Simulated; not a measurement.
## BaHfO3: response to strain

Take BaHfO₃ in the cubic perovskite structure (space group Pm-3m, No. 221; a = 4.1575 Å) as the base. Axes: x, y, z lie along the cube axes.

Strains are applied to the cell and any free atomic positions relax; under biaxial strain the out-of-plane vector relaxes too.

Level of theory: PBEsol, no SOC.

Notes on the quantities. in-plane stress: mean in-plane stress (compression positive).

```tsv
variant	shortest interatomic distance	smallest direct gap	out-of-plane strain	in-plane stress
base	2.079 Å	3.67 eV	–	–
biaxial strain +0.50 %, plane normal [111], relaxed out of plane	2.083 Å	3.59 eV	-0.36 %	-1.6 GPa
biaxial strain +1.00 %, plane normal [111], relaxed out of plane	2.088 Å	3.52 eV	-0.72 %	-3.1 GPa
biaxial strain +1.50 %, plane normal [111], relaxed out of plane	2.092 Å	3.45 eV	-1.06 %	-4.6 GPa
biaxial strain +2.00 %, plane normal [111], relaxed out of plane	2.097 Å	3.38 eV	-1.39 %	-6.1 GPa
biaxial strain +2.50 %, plane normal [111], relaxed out of plane	2.102 Å	3.30 eV	-1.72 %	-7.5 GPa
```

Spin-orbit coupling, missing from the scalar runs, can matter with Hf. No phonon test of stability was made.
